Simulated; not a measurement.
HfN: energy against strain

HfN (rock salt, Fm-3m, 11.760 Å³/atom at rest) under an equal strain ε in the (001) plane with the normal axis free, as in a coherent film. PBE in a plane-wave DFT program (PAW, default set), 420 eV, 22×22×22 Γ-centred mesh, Fermi-Dirac smearing 0.10 eV; ions are relaxed within the symmetry of each cell.

Here s stands for strain and y for E less E0.

| strain (%) | E less E0 (meV/atom) |
|---|---|
| -3.00 | ? |
| -1.50 | 11.04 |
| -1.00 | 4.78 |
| -0.50 | 1.16 |
| 0.00 | 0.00 |
| 0.50 | 1.20 |
| 1.00 | 4.61 |
| 1.50 | 10.12 |

The 7 complete rows are fitted with a parabola, y against s. Least squares gives y = 0.000 - 0.2186·s + 4.7010·s². Residuals (row less fit): 0.135, -0.140, -0.125, 0.000, 0.134, 0.128, -0.129; standard error 0.161 (degrees of freedom: 4). Twice the quadratic coefficient over the volume, 2 × 4.7010 meV × 10⁴ × 0.1602 / 11.760 Å³, is twice the biaxial elastic modulus of this plane = 1281 ± 19 GPa.

Task: What does the fit predict for y at s = -3.00, and how far is the calculated value from it?

Result: y = 0.000 - 0.2186 × (-3.0) + 4.7010 × (-3.0)² = 42.965 meV/atom. The calculation gives 47.22 meV/atom, 4.255 meV/atom above the prediction (9.0 % of the range of y in the table). The row lies outside the fitted rows, so this is an extrapolation. From the scatter of the fitted rows alone, a prediction at this place has a standard error of 0.617 meV/atom, so the miss is 6.9 times that.

One order more, fitted to all 13 runs of the series, follows each within 0.05, so the miss is the next term of a smooth law. In a metal these values are sensitive to mesh and smearing; energies are taken to zero smearing, stresses follow the free energy. Rows are the converged runs of the series near zero and its far end; series whose fitted rows scatter by over a few per cent of the range, as at a crossing or softening among them, aren't shown in this form. Most that stay on the fit to the last digits aren't either.
